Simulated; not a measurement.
```yaml
crystal:
  lattice:
    - [-7.17430, 0.00000, -7.00788]
    - [7.16332, 0.00000, -6.99668]
    - [0.00000, -10.00805, 0.00000]
  atoms:
    - { symbol: Ba, position: [0.46785, 0.52395, 0.75000] }
    - { symbol: Ba, position: [0.96262, 0.01918, 0.75000] }
    - { symbol: Ba, position: [0.52976, 0.47739, 0.25000] }
    - { symbol: Ba, position: [0.03588, 0.98095, 0.25000] }
    - { symbol: Ba, position: [0.02149, 0.46953, 0.25000] }
    - { symbol: Sr, position: [0.52467, 0.95580, 0.25000] }
    - { symbol: Ba, position: [0.98034, 0.52940, 0.75000] }
    - { symbol: Ba, position: [0.48015, 0.03540, 0.75000] }
    - { symbol: Zr, position: [0.25032, 0.25012, 0.00007] }
    - { symbol: Zr, position: [0.75047, 0.75010, 0.00086] }
    - { symbol: Zr, position: [0.25140, 0.75243, 0.00064] }
    - { symbol: Zr, position: [0.74812, 0.24893, 0.00153] }
    - { symbol: Zr, position: [0.25140, 0.75243, 0.49936] }
    - { symbol: Zr, position: [0.74812, 0.24893, 0.49847] }
    - { symbol: Zr, position: [0.25032, 0.25012, 0.49993] }
    - { symbol: Zr, position: [0.75047, 0.75010, 0.49914] }
    - { symbol: S, position: [0.72435, 0.71247, 0.75000] }
    - { symbol: S, position: [0.21749, 0.20784, 0.75000] }
    - { symbol: S, position: [0.27467, 0.28856, 0.25000] }
    - { symbol: S, position: [0.77802, 0.79181, 0.25000] }
    - { symbol: S, position: [0.21462, 0.71922, 0.25000] }
    - { symbol: S, position: [0.69994, 0.21033, 0.25000] }
    - { symbol: S, position: [0.78218, 0.27829, 0.75000] }
    - { symbol: S, position: [0.28539, 0.78391, 0.75000] }
    - { symbol: S, position: [0.99853, 0.21011, 0.03439] }
    - { symbol: S, position: [0.50093, 0.71010, 0.03623] }
    - { symbol: S, position: [0.00151, 0.79188, 0.96783] }
    - { symbol: S, position: [0.49890, 0.29379, 0.96329] }
    - { symbol: S, position: [0.21145, 0.50092, 0.96398] }
    - { symbol: S, position: [0.70790, 0.99891, 0.96551] }
    - { symbol: S, position: [0.78997, 0.49929, 0.03789] }
    - { symbol: S, position: [0.30079, 0.00142, 0.04394] }
    - { symbol: S, position: [0.78997, 0.49929, 0.46211] }
    - { symbol: S, position: [0.30079, 0.00142, 0.45606] }
    - { symbol: S, position: [0.21145, 0.50092, 0.53602] }
    - { symbol: S, position: [0.70790, 0.99891, 0.53449] }
    - { symbol: S, position: [0.00151, 0.79188, 0.53217] }
    - { symbol: S, position: [0.49890, 0.29379, 0.53671] }
    - { symbol: S, position: [0.99853, 0.21011, 0.46561] }
    - { symbol: S, position: [0.50093, 0.71010, 0.46377] }
```

These are PBE (plane waves to 420 eV, PAW) values and carry that method's errors. Spin–orbit coupling is left out; PBE gaps are too small against experiment. Its k-point mesh 2×2×2, Fermi–Dirac width 0.01 eV.

Problem. Give the composition and order of this alloy cell, and its volume, bond lengths and gap.

Solution. A 40-atom cell of (Ba,Sr)ZrS3 started in the GdFeO3-type perovskite structure, site fractions Ba 0.875, Sr 0.125, short-range order -0.14 in the first shell of the mixed sites (0 is random, a negative value favours unlike neighbours), space group Pm at the end.
- volume per atom: 25.12 Å³
- Ba–S bonds: 3.317 Å on average, from 3.127 to 3.857 (59)
- Ba–Zr bonds: 4.351 Å on average, from 4.046 to 4.710 (56)
- S–Zr bonds: 2.562 Å on average, from 2.542 to 2.590 (48)
- S–Sr bonds: 3.206 Å on average, from 3.058 to 3.411 (8)
- check of the structure type: not passed: over a tenth of the atoms count other neighbours than the ideal type within 1.2 times their shortest bond (scaled by covalent radii), so no mixing enthalpy is given
- PBE gap over the mesh and listed points off it: 1.07 eV
